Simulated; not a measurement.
The reference is MgB2 (space group P6/mmm, No. 191; a = 3.075 Å, c = 3.525 Å; relaxed with 0.1 eV smearing). Axes: x lies along a and z along c of the hexagonal cell.

(Cell as relaxed with PBE.)

Levels (PAW): PBE (420 eV, scalar-relativistic without spin-orbit coupling); r2SCAN (500 eV, without spin-orbit coupling).

Each level relaxes its own structure.

```
base                     PBE   r2SCAN
-------------------  -------  -------
volume per atom      9.62 Å³  9.55 Å³
lattice parameter a  3.075 Å  3.069 Å
band gap                zero     zero
```

Perturbation: tensile biaxial strain of 4.22 % in the plane normal to [001], as in epitaxy on a mismatched substrate; the out-of-plane cell vector and the atoms relax.

```json
[
 {"quantity": "pressure (mean of the normal stresses, compression positive)", "PBE": "-11.1 GPa", "r2SCAN": "___"},
 {"quantity": "shortest interatomic distance", "PBE": "1.850 Å", "r2SCAN": "___"},
 {"quantity": "out-of-plane strain", "PBE": "-1.23 %", "r2SCAN": "___"}
]
```

**Question.** Predict the r2SCAN column.

**Answer.** 
- pressure (mean of the normal stresses, compression positive), r2SCAN: -11.6 GPa
- shortest interatomic distance, r2SCAN: 1.846 Å
- out-of-plane strain, r2SCAN: -1.10 %

PBE's pressure lies 0.5 GPa above r2SCAN's; PBE's shortest interatomic distance lies 0.004 Å above r2SCAN's (0.2 %); PBE's out-of-plane strain lies 0.13 % below r2SCAN's. Neither level is exact; r2SCAN is the comparison here, not a measurement.

Whether these cells are dynamically stable was not tested. The final runs are not spin-polarised.
